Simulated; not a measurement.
Consider this model of liquid or glassy (it is in mid-quench) carbon (C₉₆). The frame is taken from the quench, at a set temperature of 3262 K (mean kinetic temperature of the ramp that ends there 3264 K), run with the CHGNet potential and a short-range wall. The volume is set by the preparation, not predicted. It is a model cell: composition and starting density were chosen by hand, and all elements were melted together. Levels lie close to the Fermi energy in this frame, and no moments were tried. The stretch lasted under a few ps.

```
CELL_PARAMETERS angstrom
     10.03983     0.00000     0.00000
      0.00000    10.03983     0.00000
      0.00000     0.00000    10.03983
ATOMIC_POSITIONS crystal
  C  0.98081 0.88333 0.59370
  C  0.19288 0.68576 0.41528
  C  0.16285 0.10761 0.16869
  C  0.24055 0.55615 0.22884
  C  0.99927 0.40080 0.30970
  C  0.09729 0.47313 0.88580
  C  0.53342 0.95457 0.60635
  C  0.78500 0.57533 0.01463
  C  0.93400 0.67828 0.61050
  C  0.64871 0.59644 0.48310
  C  0.23394 0.47628 0.10197
  C  0.68380 0.10326 0.73734
  C  0.80621 0.82895 0.00983
  C  0.77579 0.21673 0.76903
  C  0.20152 0.29826 0.39923
  C  0.51208 0.27663 0.37940
  C  0.40468 0.22450 0.44274
  C  0.88610 0.43262 0.71823
  C  0.05774 0.30644 0.03190
  C  0.86453 0.54262 0.60429
  C  0.38011 0.58274 0.52613
  C  0.87197 0.08317 0.97443
  C  0.62187 0.63631 0.77861
  C  0.59168 0.19519 0.69465
  C  0.36376 0.42651 0.78079
  C  0.28534 0.11725 0.21641
  C  0.80614 0.32142 0.70496
  C  0.48379 0.16736 0.66043
  C  0.47126 0.94206 0.24341
  C  0.88753 0.61945 0.37840
  C  0.78342 0.26357 0.36260
  C  0.09766 0.32604 0.33835
  C  0.77470 0.66969 0.40407
  C  0.89155 0.15901 0.37112
  C  0.92529 0.11502 0.12501
  C  0.60298 0.56739 0.67505
  C  0.14067 0.60959 0.32114
  C  0.28785 0.21544 0.34015
  C  0.91260 0.11291 0.50429
  C  0.77963 0.95849 0.99761
  C  0.81502 0.54855 0.14127
  C  0.67587 0.75789 0.83583
  C  0.61978 0.55226 0.01031
  C  0.69544 0.92611 0.36609
  C  0.97081 0.28663 0.90770
  C  0.42772 0.89057 0.69659
  C  0.18328 0.56168 0.65076
  C  0.55691 0.92130 0.35194
  C  0.52855 0.93798 0.10248
  C  0.76741 0.96631 0.24727
  C  0.56773 0.57737 0.15848
  C  0.62550 0.50154 0.27473
  C  0.88014 0.19790 0.89009
  C  0.99351 0.72657 0.13017
  C  0.79093 0.82802 0.45472
  C  0.26064 0.59044 0.55427
  C  0.40782 0.92914 0.85419
  C  0.33973 0.99401 0.23586
  C  0.19040 0.85450 0.68309
  C  0.34435 0.89714 0.46699
  C  0.42463 0.47956 0.90170
  C  0.06324 0.66083 0.65605
  C  0.69557 0.86764 0.77798
  C  0.12601 0.42334 0.01327
  C  0.13160 0.96692 0.19108
  C  0.46487 0.49578 0.60537
  C  0.63997 0.26739 0.38721
  C  0.46247 0.91569 0.97113
  C  0.88063 0.78641 0.55875
  C  0.40608 0.36989 0.65584
  C  0.57934 0.52984 0.39148
  C  0.39233 0.58474 0.27736
  C  0.07774 0.80242 0.67861
  C  0.70756 0.55920 0.59111
  C  0.30631 0.86910 0.63357
  C  0.84288 0.36853 0.30706
  C  0.80005 0.71243 0.95008
  C  0.55521 0.55840 0.88584
  C  0.97450 0.41590 0.84545
  C  0.66838 0.96793 0.10391
  C  0.94581 0.60614 0.17577
  C  0.05071 0.18243 0.10471
  C  0.36263 0.23227 0.59645
  C  0.75926 0.46361 0.25765
  C  0.47545 0.92781 0.47392
  C  0.44103 0.56442 0.14409
  C  0.64476 0.95862 0.70685
  C  0.44748 0.59377 0.39843
  C  0.95593 0.01594 0.57855
  C  0.25729 0.83850 0.37754
  C  0.21042 0.48471 0.78777
  C  0.36840 0.49397 0.04124
  C  0.88357 0.05235 0.25282
  C  0.00332 0.56343 0.29693
  C  0.20884 0.91374 0.29244
  C  0.05799 0.84288 0.13445
```

Calculation: PBE, scalar-relativistic without spin-orbit coupling (plane waves to 420 eV, PAW). Sampling: one k-point at (1/4, 1/4, 1/4); Fermi-Dirac width 0.1 eV; no spin polarisation. One k-point is coarse where levels lie close to the Fermi energy, as here: forces can move by some tenths of an eV/Å on a denser mesh.

What static pressure (without the ions' kinetic part) does the frame have on this sampling and cutoff?

2.57 GPa

Predict the force on each atom.


```csv
atom,Fx,Fy,Fz
C1,-0.46,0.60,3.64
C2,2.86,4.38,4.32
C3,-6.86,-0.23,-3.74
C4,-0.56,0.33,2.38
C5,-6.95,2.92,-1.29
C6,3.34,1.07,-2.44
C7,-3.69,-2.81,4.06
C8,-6.21,2.29,-1.66
C9,-0.85,-12.32,0.63
C10,5.65,1.35,-3.70
C11,1.80,1.34,-1.15
C12,1.19,1.09,-0.86
C13,2.32,0.27,-0.10
C14,2.98,-6.71,5.45
C15,2.09,-2.22,0.09
C16,3.59,-1.75,1.85
C17,-3.50,0.48,-1.29
C18,0.81,1.14,-0.24
C19,-2.18,-2.98,-2.07
C20,-2.40,0.64,4.22
C21,10.05,-2.15,-2.93
C22,-1.27,-0.48,4.92
C23,-2.79,2.24,8.47
C24,7.89,0.29,2.37
C25,-3.27,1.37,2.14
C26,2.44,6.09,3.30
C27,-0.16,3.76,-2.56
C28,-13.55,0.42,-4.67
C29,1.61,0.28,-3.88
C30,1.72,-2.42,-1.53
C31,-0.82,-1.62,0.32
C32,-3.41,0.81,0.14
C33,-2.17,4.39,1.13
C34,-1.37,-2.95,2.69
C35,-0.46,-1.69,-3.00
C36,-2.94,-4.31,-4.84
C37,0.53,-3.27,-4.87
C38,4.71,-2.20,0.57
C39,1.22,-2.79,-0.43
C40,-0.57,2.43,-0.56
C41,4.87,-0.89,1.95
C42,3.01,-7.01,0.75
C43,4.60,1.62,1.91
C44,3.70,-1.92,-1.17
C45,3.13,6.64,3.03
C46,0.15,3.70,3.30
C47,-6.09,-1.49,8.66
C48,-2.27,0.56,2.08
C49,1.65,0.72,-0.10
C50,-2.88,1.46,-0.42
C51,6.32,-4.23,-5.68
C52,3.50,0.32,-6.37
C53,-4.85,-5.81,-1.76
C54,1.92,4.41,-0.14
C55,-2.50,-3.83,-0.81
C56,-6.10,4.48,-4.89
C57,3.46,-1.99,0.23
C58,-0.46,-2.41,2.74
C59,3.52,1.22,0.59
C60,0.02,-2.00,5.49
C61,1.70,1.87,0.31
C62,-0.19,1.69,0.30
C63,1.64,0.56,0.97
C64,2.22,-0.25,3.15
C65,-4.34,-5.20,-1.84
C66,-0.25,-1.13,2.96
C67,1.35,-0.64,-0.87
C68,-0.91,1.29,-1.23
C69,-0.26,8.26,-2.69
C70,-0.10,-0.27,-0.20
C71,-6.35,2.72,3.27
C72,-8.36,-0.84,-5.22
C73,-2.60,1.19,-1.40
C74,6.80,-2.12,1.02
C75,2.62,1.25,-3.10
C76,3.53,1.85,0.05
C77,-3.10,-1.60,-0.20
C78,-1.92,-1.19,3.57
C79,-1.24,-0.83,-4.41
C80,2.14,-0.59,1.74
C81,-1.60,1.26,-2.50
C82,2.91,0.33,3.49
C83,4.24,1.72,-0.76
C84,-0.15,4.02,-4.52
C85,2.63,0.19,-0.17
C86,-2.61,-0.47,2.35
C87,0.94,7.49,-3.66
C88,-0.77,-1.46,-0.05
C89,-0.12,2.16,-2.36
C90,-0.55,-9.54,6.70
C91,-0.41,1.23,-4.00
C92,-1.70,1.28,-0.57
C93,-0.96,2.08,-2.21
C94,-0.70,-2.03,3.99
C95,1.54,5.17,-7.31
C96,-0.13,-0.09,1.14
```
(forces in eV/Å)
